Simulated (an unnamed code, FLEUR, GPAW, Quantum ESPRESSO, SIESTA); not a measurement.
Code comparison for YHg2 (P6/mmm, 3 atoms in the cell)

Self-consistent single point, at a second geometry (lattice scaled by 0.98). First geometry:

```
YHg2
1.0
    4.80153     0.00000     0.00000
   -2.40077     4.15825     0.00000
    0.00000     0.00000     3.43464
Y Hg
1 2
Direct
  0.00000   0.00000   0.00000
  0.33333   0.66667   0.50000
  0.66667   0.33333   0.50000
```

Shared settings, as the unnamed code writes them: kpoints.mp_grid.grid = 9 9 11; scf.occupations.method = fermi_dirac; scf.occupations.width = 0.136 eV. Potentials and cutoffs stand in the table.

```tsv
code	model	ΔF from the first geometry (meV/atom)	pressure (GPa)	cutoff
unnamed code	PBEsol, PAW files made with PBE	32.2	7.02	420 eV
FLEUR	PBEsol, all-electron FLAPW (FLEUR), scalar-relativistic valence	33.0	–	Kmax 4 1/bohr
Quantum ESPRESSO	PBEsol, GBRV 1.5 ultrasoft (PBESOL) pseudopotentials	33.1	7.13	40 Ry
GPAW	PBEsol, GPAW PAW datasets PBEsol (made by gpaw-setup)	37.3	7.65	550 eV
SIESTA	GGA PBEsol, numerical atomic orbitals DZP, PseudoDojo PBEsol standard norm-conserving potentials (rewritten from UPF to PSML)	-11.2	1.95	grid 300 Ry
```

A dash marks a value that a program does not give, or that is left out as unsure.

On the unnamed code's run: spin-orbit coupling is off.

The spread over the programs that give each value: ΔF from the first geometry within 48.5 meV/atom; pressure within 5.70 GPa.

SIESTA uses small atom-centred bases, whose incompleteness enters energy differences, pressures, forces and empty levels differently from a plane-wave cutoff. Its ΔF here has the opposite sign to that of the four other programs, so it should not be read as this compression lowering the energy of YHg2. FLEUR treats all electrons, but the usual bases taken here (sphere radii, linearisation, local orbitals, empty states) were not tested for convergence, so the values are no reference for the others. The unnamed code's pressure is given at a fixed set of plane waves, as the other plane-wave codes print theirs; with its correction for the finite basis it is 7.06 GPa. In the pressure, SIESTA (by 5.17) lies more than 1 GPa from the median of the plane-wave programs.

The starting cell comes from a database of computed structures (which also holds hypothetical and non-ambient phases and stackings), without a prior relaxation at this level. Its lattice was rescaled by a random factor within 2.5 % of one. For this run, on top of that: lattice scaled by 0.98.

Left out of this page: Elk (not drawn, or without a comparable value).

Keys are those of the unnamed code.
